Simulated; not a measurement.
**Fe: thickness series**

Base system: Fe in the bcc (W type) structure (space group Im-3m, No. 229; ferromagnetic).

```xyz
1
Lattice="-1.4325 1.4325 1.4325 1.4325 -1.4325 1.4325 1.4325 1.4325 -1.4325" Properties=species:S:1:pos:R:3 pbc="T T T"
Fe     0.0000     0.0000     0.0000
```

Cartesian axes are those of the cell as printed.

Free-standing slabs (1 atom(s) a layer) normal to [110] with 15 Å of vacuum; in-plane cell held at bulk.

All numbers come from r2SCAN (PAW; 500 eV plane waves; no SOC), earlier PAW set.

Notes on the quantities. layer's space group: with vacuum; excess energy per area of both faces: slab less bulk energy over the cell's area: twice a surface energy; uncertain by up to 0.2 J/m².

| case | layer's space group | shortest interatomic distance | excess energy per area of both faces |
|---|---|---|---|
| base | – | 2.481 Å | – |
| 1 layer | Cmmm (No. 65) | 2.481 Å | – |
| 2 layers | Cmme (No. 67) | 2.408 Å | 5.04 J/m² |
| 3 layers | Cmmm (No. 65) | 2.460 Å | 5.0 J/m² |
| 4 layers | Cmme (No. 67) | 2.449 Å | 5.0 J/m² |
| 5 layers | Cmmm (No. 65) | 2.451 Å | 5.0 J/m² |
| 6 layers | Cmme (No. 67) | 2.456 Å | 5.0 J/m² |
| 7 layers | Cmmm (No. 65) | 2.453 Å | 5.0 J/m² |

The magnetic state is the one reached from the starting moments; the real material's order can differ, and small cells can't hold many antiferromagnetic ones. The excess energy carries the mismatch between the slab's and the bulk's meshes. Whether these cells are dynamically stable was not tested.
